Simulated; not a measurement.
## Amorphous carbon (C64)

Preparation: random packing, a CHGNet melt and quench, and a DFT relaxation. The hot cell started wider than the set density and was brought back towards it in steps. It is the lowest in DFT energy of 2 quenches. It is a model cell: composition and starting density were chosen by hand, and all elements were melted together. The geometry includes D3(BJ) dispersion.

All values below come from PBE-D3(BJ), scalar-relativistic without spin-orbit coupling (plane waves to 420 eV, PAW). Geometry, pressure, stress and energy are those of the PBE run. Its sampling: a 2×2×2 Γ-centred mesh; Fermi-Dirac width 0.05 eV; no spin polarisation. The levels at the Fermi energy are partly filled. A closed spacing in one fast-quenched cell at PBE doesn't show the material to be a metal.

```yaml
number_of_atoms_in_the_cell: 64
Density (volume relaxed, with D3(BJ)): 2.06 g/cm³
volume_per_atom: 9.66 Å³
Pressure on a 2×2×2 Γ-centred mesh: 0.04 GPa
Largest force and stress component on that mesh (the relaxation ran on one k-point at (1/4, 1/4, 1/4)): 0.39 eV/Å and 8.0 GPa
Energy relative to graphite (lowest mix at this level among the phases computed, not always the ambient ones): 0.455 eV/atom
Gap on a 2×2×2 Γ-centred mesh (PBE): within the smearing (under twice its width)
```

Neighbours within C-C 1.76 Å count as bonded.

```
Property                                              Result
----------------------  ------------------------------------
Mean coordination of C            3.03 (62 with 3, 2 with 4)
Mean C-C bond           1.443 Å (spread 0.053 Å, 97 counted)
Bond angle at C                    mean 118.8°, spread 10.3°
```

Its density started from a set value of 2.97 g/cm³. The simulated quench (nominally 410 K/ps over its main leg) is rapid and tends to freeze in more defects than a deposited or slowly cooled glass has. Values belong to this one cell and scatter from quench to quench. The volume was free in the relaxation, at fixed shape. Stress components on the final sampling reach 8.0 GPa. On a 2×2×2 Γ-centred mesh force components of up to 0.39 eV/Å stay, since the relaxation ran on one k-point at (1/4, 1/4, 1/4).
